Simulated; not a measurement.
A user runs the unnamed code on CrF5 (Immm, 6 atoms in the cell) and asks whether the run is sound. The aim is a self-consistent single point with DFT, PBEsol, plane waves, PAW files made with PBE.

Cell that was meant: a = 5.8526 Å, b = 5.8526 Å, c = 5.8526 Å, α = 149.82°, β = 97.92°, γ = 89.87°.

Part of the input:

Unnamed-code input:
```yaml
    - { symbol: F, position: [0.21506000, 0.21506000, 0.00000000] }
    - { symbol: F, position: [0.78494000, 0.78494000, 0.00000000] }
    - { symbol: F, position: [0.50000000, 0.00000000, 0.50000000] }
basis:
  ecutwfc: 145.0
kpoints:
  mp_grid: { grid: [7, 7, 7], shift: [0.5, 0.5, 0.5] }
hamiltonian:
[...]
magnetization:
  spin_polarized: true
scf:
  occupations: { method: cold, width: 0.2 }
output:
  forces: true
  eigenvalues: true
```

The program printed (abridged):

```
   [... lines left out ...]
Initial density: superposition of atomic densities (chi_scale 0.1, normalization cell, long waves kept (reshape's long-wave potential 0.70 eV rms)), built for …
Starting moments: Σ|m| = 3 μB on 1 of 6 sites
Initial wavefunctions: pseudopotential atomic-orbital guess
Eigensolver: davidson
Functional: x = pbesol(κ = 0.804, μ = 0.12345679012345678), c = pbesol(β = 0.046)
SCF iter   1: F=—  HF=-7196.587727 eV  |F-HF|=—  |Δ(HF+E_count)|=         —  Δρ=2.57e-1 (↑2.57e-1 ↓2.50e-1)  dr2=1.34e2  dr2_m=1.02e0  M=2.184 μB ∫|m|=2.331 μB  β_m=0.30  ethr=3.10e-3  ⟨swp⟩=5.6  Hψ=16324  notcnv=0
Mixer restart at iter 1: flushing history
all-band conjugate gradients solve this SCF's bands
preconditioner: auto → none
   [... lines left out ...]
SCF iter  26: F=—  HF=-7145.081484 eV  |F-HF|=—  |Δ(HF+E_count)|=   4.99e-9  S|Δr|=    0.00e0  Δρ=3.95e-6 (↑3.95e-6 ↓1.26e-6)  dr2=2.33e-8  dr2_m=3.97e-9  M=0.584 μB ∫|m|=1.347 μB  β_m=0.58  ethr=1.56e-10  ⟨swp⟩=2.0  Hψ=9501  notcnv=0
SCF iter  27: F=-7145.081484 eV  HF=-7145.081484 eV  |F-HF|=3.06e-9  |Δ(HF+E_count)|=  5.24e-10  S|Δr|=    0.00e0  Δρ=1.53e-6 (↑1.53e-6 ↓3.72e-7)  dr2=3.60e-9  dr2_m=5.73e-10  M=0.584 μB ∫|m|=1.347 μB  ethr=4.75e-11  ⟨swp⟩=2.0  Hψ=7738  notcnv=0
SCF 1 converged in 27 iterations: F = -7145.081484 eV  dr2 = 3.60e-9
Stability not checked (fill_not_monotonic)
Magnetization: 0.5836 μB (24.7918 up, 24.2082 down)
Absolute magnetization: 1.3484 μB (∫|ρ↑−ρ↓|, with the PAW one-centre terms)
Spin contamination: 0.2505 ħ² per cell (⟨S²⟩ above its minimum at these occupations)
Per-site moments (μB) at R_I (Å): [(0.6295718934448029, 0.7350895750440001), (-0.003462080811917061, 0.8070896662362914), (-0.003462080811916979, 0.8070896662362916), (-0.014861650601117648, 0.7350895750440001), (-0.014861650601117576, [...]
   [... lines left out ...]
Free energy (F): -7145.081484 eV
Fermi energy:    -0.682114 eV
   [... lines left out ...]
  atom   6  F      0.00000000     0.00000000     0.00000000
--- Stress (GPa, compression-positive) ---
       23.974155       0.000000       0.000000
        0.000000       5.739234      -0.000000
        0.000000      -0.000000     -32.326721
  P = ⅓ Tr σ = -0.8711 GPa (-8.711 kbar)
  The stress holds the Pulay correction. Without it, at fixed plane waves, as pw.x and ABINIT print it: P = -815.4041 GPa
```

Task: Can these results be used? Check the input.

Result: The run is not sound. The fault is a basis or grid far too coarse for these potentials. Far below the cutoff that the potentials were made for, the basis cannot represent the orbitals near the nuclei, and energies, forces and above all the stress go wrong. To fix it, restore the cutoff that the potentials need and check convergence. The run converged in 27 iterations without an error; against the sound input the free energy goes up by 33.8 eV/atom, the pressure goes from -7.81 to -0.87 GPa, the largest force goes from 1.747 to 3.824 eV/Å and the size of the net moment goes from 0.17 to 0.10 μB/atom. At a fixed set of plane waves, without the program's Pulay estimate, the pressure is -815.40 GPa against -8.24 GPa.

An input that runs soundly differs in these lines (not the only fix; some lines may just follow from the change or write a value another way):
```diff
-basis:
-  ecutwfc: 145.0
-  occupations: { method: cold, width: 0.2 }
+  occupations: { method: cold, width: 0.2 eV }
```

With that input, the run converged in 27 iterations: free energy E − TS (on the zero of these files) -7347.8603 eV; Fermi level (on the code's own zero) -0.62 eV; pressure -7.81 GPa; largest force (vector length) 1.747 eV/Å; size of the cell's spin moment 1.00 μB (DFT, PBEsol, plane waves, PAW files made with PBE).

On the sound input: the starting cell comes from a database of computed structures (which also holds hypothetical and non-ambient phases and stackings), without a prior relaxation at this level. This cell is hypothetical: one of its F atoms is bonded to no Cr, unlike in real CrF5. In the sound run that atom carries a moment of about -0.8 μB, against 1.5 μB on Cr. Its lattice was rescaled by a random factor within 2.5 % of one. The magnetic order is the one reached from the typed start; others were not searched systematically. With a pressure of about -8 GPa the cell is away from its equilibrium volume at this level. Forces in this geometry exceed 1 eV/Å. The unnamed code's pressure includes its estimate of the finite-basis (Pulay) stress.
